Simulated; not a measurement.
System: cubic perovskite BaZrO3. Method: RPBE (plane waves, PAW).

The input as run:

Input:
```yaml
crystal:
  lattice:
    - [4.3447203598, 0.0, 0.0]
    - [0.0, 4.3447203598, 0.0]
    - [0.0, 0.0, 4.3447203598]
  atoms:
    - { symbol: Ba, position: [0.0, 0.0, 0.0] }
    - { symbol: Zr, position: [0.5, 0.5, 0.5] }
    - { symbol: O, position: [0.5, 0.0, 0.5] }
    - { symbol: O, position: [0.0, 0.5, 0.5] }
    - { symbol: O, position: [0.5, 0.5, 0.0] }
basis:
  ecutwfc: 520
  ecutrho_ratio: 4
  xc_grid: 2
kpoints:
  mp_grid: { grid: [8, 8, 8] }
hamiltonian:
  xc: rpbe
  dispersion: none
  pseudopotentials: { kind: paw }
scf:
  occupations: { method: fermi_dirac, width: 0.01 }
  convergence: { dr2_threshold: 0.0000000005 }
output:
  forces: true
  stress: true
  eigenvalues: true
```

Output (set-up and result lines):

```
Crystal: 5 atoms, lattice volume = 82.014 Å³
Basis set: ecut = 520 eV, 2205 PW (Γ), exchange–correlation on 72×72×72 points (8 copies of the dense FFT grid, shifted against one another)
Bands: 25, of which v1, the nominal top of the filled ones, is band 20 counted from 1 (19 counted from 0)
Symmetry: 48 space group operations
Space group: Pm-3m (ITA 221), of the structure as read, at distance tolerance 4.3e-5 Å
k-points: 35 of 512
Functional: x = rpbe, c = pbe(β = 0.06672455060314922)
SCF iter   1: F=—  HF=-11866.109500 eV  |F-HF|=—  |Δ(HF+E_count)|=         —  Δρ=3.63e-3  dr2=1.17e-2
SCF iter   2: F=—  HF=-11866.108320 eV  |F-HF|=—  |Δ(HF+E_count)|=   1.18e-3  Δρ=2.15e-3  dr2=1.83e-3
  ...
SCF iter   8: F=—  HF=-11866.108262 eV  |F-HF|=—  |Δ(HF+E_count)|=   6.27e-9  Δρ=8.37e-7  dr2=6.30e-10
SCF iter   9: F=-11866.108262 eV  HF=-11866.108262 eV  |F-HF|=5.46e-12  |Δ(HF+E_count)|=  4.17e-10  Δρ=1.34e-7  dr2=1.50e-11
SCF 1 converged in 9 iterations: F = -11866.108262 eV  dr2 = 1.50e-11
SCF converged after 9 iterations
Free energy (F): -11866.108262 eV
Internal energy: -11866.108262 eV  (E = F + TS)
E sigma→0 (E₀):  -11866.108262 eV
Fermi energy:    10.155693 eV
--- Forces (eV/Å), atoms counted from 1 ---
  atom   1  Ba    -0.00000000    -0.00000000    -0.00000000
  atom   2  Zr    -0.00000000    -0.00000000    -0.00000000
  atom   3  O      0.00000000    -0.00000000     0.00000000
  atom   4  O      0.00000000    -0.00000000    -0.00000000
  atom   5  O     -0.00000000     0.00000000    -0.00000000
--- Stress (GPa, compression-positive) ---
       -7.092352       0.000000       0.000000
        0.000000      -7.092352       0.000000
        0.000000       0.000000      -7.092352
  P = ⅓ Tr σ = -7.0924 GPa (-70.924 kbar)
```

The cell is one volume of an energy–volume scan, off the minimum.

The PAW data were made under PBE.

Note: the cell is stretched on purpose: the negative pressure (compression-positive) shows that it is larger than RPBE's own equilibrium cell.

Cost on a shared machine: roughly 7 core-seconds.

The program is a code for electronic structure.
